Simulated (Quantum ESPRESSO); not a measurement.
## Several settings converged on CoAl (P4mm, 2 atoms in the cell)

```
CoAl
1.0
    2.85142     0.00000     0.00000
    0.00000     2.85142     0.00000
    0.00000     0.00000     2.85142
Al Co
1 1
Cartesian
  1.42571   1.42571   1.47571
  0.00000   0.00000   0.00000
```

Base method: PBEsol, SSSP 1.1.2 efficiency (PBE) pseudopotentials (plane waves; Quantum ESPRESSO).

Base settings: ecutwfc = 50 Ry; ecutrho = 400 Ry; occupations = smearing; smearing = gauss; degauss = 0.0073499 Ry; input_dft = pbesol; potentials = {Al: Al.pbe-n-kjpaw_psl.1.0.0.UPF, Co: Co_pbe_v1.2.uspp.F.UPF}; K_POINTS = automatic 4 4 4 0 0 0; conv_thr = 1e-10 Ry; mixing_beta = 0.4.

The count of work is k-points × plane waves × bands × iterations; it is no time. Core times come from one kind of shared machine, to one figure; runs under 30 s give none.

**The cutoff for other potential files**

Level: DFT, PBEsol, plane waves, GBRV 1.5 ultrasoft (PBESOL) pseudopotentials.

In this ladder: input_dft = default; pseudopotentials = {Al: al_pbesol_v1.uspp.F.UPF, Co: co_pbesol_v1.2.uspp.F.UPF}. Moved along: ecutrho.

The second cell is the first with its lattice scaled by 0.98.

The mesh stays at the base's, so the ladder's end is converged at best in this setting alone.

Only quantities that move along the ladder and can be compared are tabulated.

```tsv
ecutwfc	free energy less the last step's (meV/atom)	energy of the compressed cell less the first (meV/atom)	pressure (GPa)	largest difference of a force vector from the last step's (eV/Å)	count of work / last
22 Ry	6349.03	-80.19	-443.86	0.022	0.11
28 Ry	651.88	29.51	-72.14	0.003	0.12
35 Ry	32.32	6.68	-7.77	0.000	0.20
42 Ry	15.68	7.32	-4.01	0.000	0.25
50 Ry	9.42	7.22	-4.28	0.000	0.33
60 Ry	6.72	7.18	-3.96	0.000	0.42
75 Ry	2.56	7.20	-4.19	0.000	0.62
100 Ry	0.00	7.15	-4.03	0.000	1.0
```

Coarsest ecutwfc that holds the energy of the compressed cell less the first within 2 meV/atom of the last step, with all finer ones: 35 Ry, at 0.20 of the last step's count of work; the step before is off by 22 meV/atom.

Coarsest ecutwfc that holds the free energy within 5 meV/atom: not settled: the last two steps still differ by 2.6 meV/atom, over half the tolerance, so the ladder does not show it.

Coarsest ecutwfc that holds the forces within 0.01 eV/Å of the last step, with all finer ones: 28 Ry, at 0.12 of the last step's count of work; the step before is off by 0.022 eV/Å.

At the lowest cutoff the pressure lies 440 GPa under the last step's, the usual sign of Pulay stress in an incomplete plane-wave basis.

**The relaxed cell against the cutoff**

On CoAl (Pm-3m, 2 atoms in the cell): atoms on their sites.

In this ladder: calculation = vc-relax; tprnfor = default; tstress = default. Moved along: ecutrho.

The mesh stays at the base's, so the ladder's end is converged at best in this setting alone.

Only quantities that move along the ladder and can be compared are tabulated.

| ecutwfc | relaxed volume (Å³/atom) | relaxation steps | core time / last (rough) |
|---|---|---|---|
| 25 Ry | 9.267 | 3 | – |
| 30 Ry | 10.506 | 2 | – |
| 35 Ry | 11.202 | 2 | 0.3 |
| 42 Ry | 11.328 | 2 | 0.5 |
| 50 Ry | 11.319 | 2 | 0.4 |
| 60 Ry | 11.335 | 2 | 0.5 |
| 75 Ry | 11.324 | 2 | 0.6 |
| 100 Ry | 11.332 | 2 | 1 |

Coarsest ecutwfc that holds the relaxed volume within 0.057 Å³/atom of the last step, with all finer ones: 42 Ry; the step before is off by 0.13 Å³/atom.

At the lowest cutoff the cell relaxes to a volume 18 % smaller than at the highest.

On the base run: the starting cell has typed, rounded lattice constants, without a prior relaxation at this level. Its lattice was rescaled by up to half a per cent. One atom was moved a little off its site on purpose. Spin polarisation is off. Without a gap this mesh is coarse (it stands for a supercell whose shortest vector is 11 Å).
